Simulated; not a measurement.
Base system: TiC in the rock salt structure (space group Fm-3m, No. 225; a = 4.333 Å; relaxed with 0.1 eV smearing). Axes: x, y, z lie along the cube axes.

Structures relaxed with PBE (PAW, spin-orbit coupling left out).

Base:

Simulated powder pattern, Cu Kα1, λ = 1.54056 Å (kinematic, ideal powder, no thermal factors, no anomalous dispersion; the 8 strongest lines at most, above 2 %, up to 2θ = 90°):

```
2θ (°)  I/Imax (%)    hkl
------  ----------  -----
35.87           87  (111)
41.65          100  (200)
60.37           57  (220)
72.26           30  (311)
76.02           18  (222)
```

The change: biaxial strain +1.00 %, plane normal [001], relaxed out of plane (Cartesian); in-plane vectors clamped, the third vector and the atoms free.

Problem. Where do the lines fall after the change?

Solution. 
Simulated powder pattern, Cu Kα1, λ = 1.54056 Å (kinematic, ideal powder, no thermal factors, no anomalous dispersion; the 8 strongest lines at most, above 2 %, up to 2θ = 90°):

```
2θ (°)  I/Imax (%)    hkl
------  ----------  -----
35.68          100  (111)
41.22           79  (200)
41.86           37  (002)
59.71           22  (220)
60.20           44  (202)
71.54           23  (311)
72.42           11  (113)
75.57           20  (222)
```

The indices refer to the base's conventional cell; one index is shown for lines that coincide. The space group is now I4/mmm (No. 139).

Stability against distortions was not tested. All final runs are without spin polarisation.
